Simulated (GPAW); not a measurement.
**A series of runs on Ba (P4/mmm, 1 atom in the cell)**

```xyz
1
Lattice="3.9996 0.0000 0.0000 0.0000 3.9996 0.0000 0.0000 0.0000 3.6055" Properties=species:S:1:pos:R:3 pbc="T T T"
Ba     1.9998     1.9998     1.8028
```

Base run A: LDA (Perdew-Wang 92), GPAW PAW datasets LDA (gpaw-data 1.0.1) in GPAW, self-consistent single point.

Its settings: mode = pw; ecut = 550 eV; xc = LDA; kpts = 6 6 6; mesh shift (steps) = 0 0 0; occupations.name = methfessel-paxton; occupations.width = 0.1 eV; occupations.order = 1; nbands = -7; convergence.density = 1e-05 e/electron; symmetry.symmorphic = false; symmetry.tolerance = 0.0005; maxiter = 100.

The starting cell comes from a database of computed structures (which also holds hypothetical and non-ambient phases and stackings), without a prior relaxation at this level.

ΔF is the free energy per atom less that of run A. All runs share one coarse 6×6×6 mesh, whose convergence was not tested, so differences of a few meV/atom and the pressure of run J may reflect the mesh as much as the smearing.

Runs:
- B: occupations.order: 1 → 0
- C: occupations.width: 0.1 eV → 0.3 eV; occupations.order: 1 → 0
- D: occupations.name: methfessel-paxton → fermi-dirac; occupations.order: 1 → default
- E: occupations.name: methfessel-paxton → fermi-dirac; occupations.width: 0.1 eV → 0.3 eV; occupations.order: 1 → default
- F: occupations.width: 0.1 eV → 0.05 eV
- G: occupations.width: 0.1 eV → 0.2 eV
- H: occupations.name: methfessel-paxton → marzari-vanderbilt; occupations.width: 0.1 eV → 0.2 eV; occupations.order: 1 → default
- I: occupations.name: methfessel-paxton → marzari-vanderbilt; occupations.width: 0.1 eV → 0.3 eV; occupations.order: 1 → default
- J: occupations.name: methfessel-paxton → improved-tetrahedron-method; occupations.width: 0.1 eV → default; occupations.order: 1 → default

```
run  ΔF (meV/atom)  pressure (GPa)  TS (meV/atom)
---  -------------  --------------  -------------
A             0.00           -0.94            1.5
B             -4.4           -0.92            8.4
C            -32.4           -0.78           64.3
D            -24.5           -0.82           47.2
E           -241.0           -0.30          500.8
F             0.69           -0.95            0.6
G            -1.00           -0.94            0.2
H             -4.3           -0.92            1.2
I            -1.21           -0.86          -18.0
J              3.5           -0.72            0.0
```

Run H against A: The free energy goes down by 4.3 meV/atom and the pressure hardly changes (-0.94 to -0.92 GPa).

Run B against A: The free energy goes down by 4.4 meV/atom and the pressure moves little (-0.94 to -0.92 GPa).
